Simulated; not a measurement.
A geometry from early in the relaxation of the (111) surface of rock-salt MgO in its 1x1 cell (cut with top plane O, bottom plane O), relaxed from an ideal cut (the real face may reconstruct), outermost plane spacing 1.23 Å in the ideal cut (one of several cuts of this face), with 1 O a cell over the bulk's ratio, from a spin-polarised start.

Host crystal: rock-salt MgO, with a band gap (PBE, scalar-relativistic without spin-orbit coupling).

```yaml
crystal:
  lattice:
    - [3.00776, 0.00000, 0.00000]
    - [-1.50388, 2.60480, 0.00000]
    - [0.00000, 0.00000, 28.50000]
  atoms:
    - { symbol: O, position: [0.66667, 0.33333, 0.28580] }
    - { symbol: Mg, position: [0.33333, 0.66667, 0.32738] }
    - { symbol: O, position: [0.00000, 0.00000, 0.37083] }
    - { symbol: Mg, position: [0.66667, 0.33333, 0.41378] }
    - { symbol: O, position: [0.33333, 0.66667, 0.45692] }
    - { symbol: Mg, position: [0.00000, 0.00000, 0.50000] }
    - { symbol: O, position: [0.66667, 0.33333, 0.54308] }
    - { symbol: Mg, position: [0.33333, 0.66667, 0.58622] }
    - { symbol: O, position: [0.00000, 0.00000, 0.62917] }
    - { symbol: Mg, position: [0.66667, 0.33333, 0.67262] }
    - { symbol: O, position: [0.33333, 0.66667, 0.71420] }
```

Slab: 11 atoms, Mg5O6, 12.3 Å thick at the start; k 10x10x1, smearing 0.025 eV, dipole-corrected; one frame; held to the start's symmetry, so lower structures may exist; spin-polarised from one start with parallel moments (other orders not tried), no spin-orbit, no U.

Problem. Which of the free atoms feel forces over three tenths of the largest in PBE, and what are they?

Solution. 

```csv
atom,Fx (eV/Å),Fy,Fz
Mg2,0.00,0.00,-0.59
Mg10,0.00,0.00,0.59
O1,0.00,0.00,0.46
O11,0.00,0.00,-0.46
O3,0.00,0.00,0.19
O9,0.00,0.00,-0.19
```
